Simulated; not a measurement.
The parent structure is SiSe₂ (space group Ibam, No. 72; a = 6.2409 Å, b = 9.9986 Å, c = 5.8778 Å; made of chains). Axes: x, y, z lie along a, b, c of the conventional cell.

Calculations: r2SCAN, PAW, 500 eV (no spin-orbit coupling).

Strains are applied to the cell and any free atomic positions relax; under biaxial strain the out-of-plane vector relaxes too.

One change was made to it. Results:

```json
[
 {"quantity": "energy relative to the base (free energy F)", "base": "0 meV/atom", "after": "+6.8 meV/atom"},
 {"quantity": "pressure (mean of the normal stresses, compression positive)", "base": "0.0 GPa", "after": "0.6 GPa"},
 {"quantity": "shortest interatomic distance", "base": "2.284 Å", "after": "2.283 Å"}
]
```

### Question
Which change produced these results?
(A) biaxial strain −4.58 %, plane normal [001], relaxed out of plane
(B) biaxial strain −1.25 %, plane normal [001], relaxed out of plane
(C) strain tensor (xx, yy, zz, yz, xz, xy) = (+1.14, +0.56, +1.01, +0.93, +0.23, +0.10) %

### Answer
A, biaxial strain −4.58 %, plane normal [001], relaxed out of plane. For comparison, the energy relative to the base in the other runs: biaxial strain −1.25 %, plane normal [001], relaxed out of plane gives +0.4 meV/atom; strain tensor (xx, yy, zz, yz, xz, xy) = (+1.14, +0.56, +1.01, +0.93, +0.23, +0.10) % gives +1.1 meV/atom.

A biaxial case was relaxed in a doubled cell and then solved in the primitive one. No phonon test of stability was made. All final runs are without spin polarisation. No dispersion term is included, though the crystal is made of layers, chains or molecules, so its spacings can come out too wide.
